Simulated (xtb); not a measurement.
xtb 6.7.1, GFN2-xTB: Mg(SH)(nacnac)(dme) (CC1=CC(C)=[N](C)->[Mg]2([SH])([N]1C)<-[O](C)CC[O]->2C), 41 atoms. The geometry is a generated start, not checked to be a minimum at this level.

```json
{
 "method": "GFN2-xTB",
 "--acc": "1 (default)",
 "--etemp (K)": "300 (default)",
 "detailed input (--input)": "none: ANC optimiser, Lindh (1995) Hessian, microcycle=20, maxdispl=1.0, hlow=0.01 (default)",
 "basis_functions": "104",
 "valence_electrons": "98"
}
```

The structure is relaxed from this start with --opt LEVEL for the levels crude, sloppy, loose, lax, normal, tight, vtight, extreme, once each. Up to the end of the extreme run atoms move by at most 1.7 Å along an axis.

Task: What is the loosest level that ends within 5 meV of the extreme run, and how many cycles does it take?

Result: normal: 54 cycles against 68, ending 0.35 meV above.

```csv
level,cycles,energy above the extreme run (meV),gradient norm (eV/Å)
crude,1,37,0.065
sloppy,1,37,0.065
loose,1,37,0.065
lax,1,37,0.065
normal,54,0.35,0.021
tight,59,0.084,0.0093
vtight,68,under 0.01,0.0022
extreme,68,—,0.0022
```
